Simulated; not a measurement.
**Hypothetical CsCl type MoP: thickness series**

Consider MoP in the CsCl type structure (space group Pm-3m, No. 221; a = 3.003 Å; a hypothetical phase, not in the database extracts checked). Axes: x, y, z lie along the cube axes.

Free-standing slabs (2 atom(s) a layer) normal to [110] with 15 Å of vacuum; in-plane cell held at bulk.

The values are results of PBE/PAW, no SOC, not measurements.

Notes on the quantities. excess energy per area of both faces: slab less bulk energy over the cell's area: twice a surface energy; uncertain by up to 0.2 J/m²; layer's space group: with vacuum.

```json
[
 {"case": "base", "excess energy per area of both faces": "–", "thickness between the outermost nuclei": "–", "layer's space group": "–", "shortest interatomic distance": "2.601 Å"},
 {"case": "1 layer", "excess energy per area of both faces": "–", "thickness between the outermost nuclei": "–", "layer's space group": "Pmmm (No. 47)", "shortest interatomic distance": "2.601 Å"},
 {"case": "2 layers", "excess energy per area of both faces": "2.13 J/m²", "thickness between the outermost nuclei": "2.37 Å", "layer's space group": "Pmma (No. 51)", "shortest interatomic distance": "2.466 Å"},
 {"case": "3 layers", "excess energy per area of both faces": "2.7 J/m²", "thickness between the outermost nuclei": "4.30 Å", "layer's space group": "Pmmm (No. 47)", "shortest interatomic distance": "2.510 Å"},
 {"case": "4 layers", "excess energy per area of both faces": "2.5 J/m²", "thickness between the outermost nuclei": "6.48 Å", "layer's space group": "Pmma (No. 51)", "shortest interatomic distance": "2.477 Å"},
 {"case": "5 layers", "excess energy per area of both faces": "2.6 J/m²", "thickness between the outermost nuclei": "8.57 Å", "layer's space group": "Pmmm (No. 47)", "shortest interatomic distance": "2.489 Å"},
 {"case": "6 layers", "excess energy per area of both faces": "2.5 J/m²", "thickness between the outermost nuclei": "10.70 Å", "layer's space group": "Pmma (No. 51)", "shortest interatomic distance": "2.492 Å"},
 {"case": "7 layers", "excess energy per area of both faces": "2.6 J/m²", "thickness between the outermost nuclei": "12.83 Å", "layer's space group": "Pmmm (No. 47)", "shortest interatomic distance": "2.490 Å"}
]
```

The excess energy carries the mismatch between the slab's and the bulk's meshes. Whether these cells are dynamically stable was not tested. All final runs are without spin polarisation. An odd electron count without spin: MoP. MoP has a high density of states at the Fermi level and may be magnetic at this level.
